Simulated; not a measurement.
Cost and result by functional for the surface energy of the (100) surface of beta Mo2N in its 1x1 cell (cut with top plane 4 Mo + 2 N, bottom plane 4 Mo + 2 N), outermost plane spacing 2.13 Å in the ideal cut, in the program (plane waves, PAW). Single points on the PBE structure, on one kind of machine; costs are rough ratios of the slab run's core time (references not counted) to the cheapest single point. r2SCAN's cost holds its higher cutoff (500 against 420 eV). Differences are taken against r2SCAN for comparison alone: no measured value is at hand, so the table doesn't rank accuracy.

Set-up: 36 atoms, Mo24N12, 10.6 Å thick at the start; mesh 9x5x1; 0.1 eV smearing; dipole correction on; all atoms relaxed; start symmetry kept, larger cells not searched; no spin, no spin-orbit, no U. These notes are the PBE run's.

```tsv
functional	relative cost	surface energy (J/m²)	less r2SCAN (J/m²)
LDA	1	2.46	0.43
RPBE	1	1.64	-0.39
PBEsol	1	2.26	0.23
r2SCAN	2	2.03	0.00
PBE (the relaxed run's value)	–	1.88	-0.15
```

The values span 0.82 J/m², while the single points' costs differ by a factor of roughly 2. Differences are of unrounded values.

The program is a first-principles code.
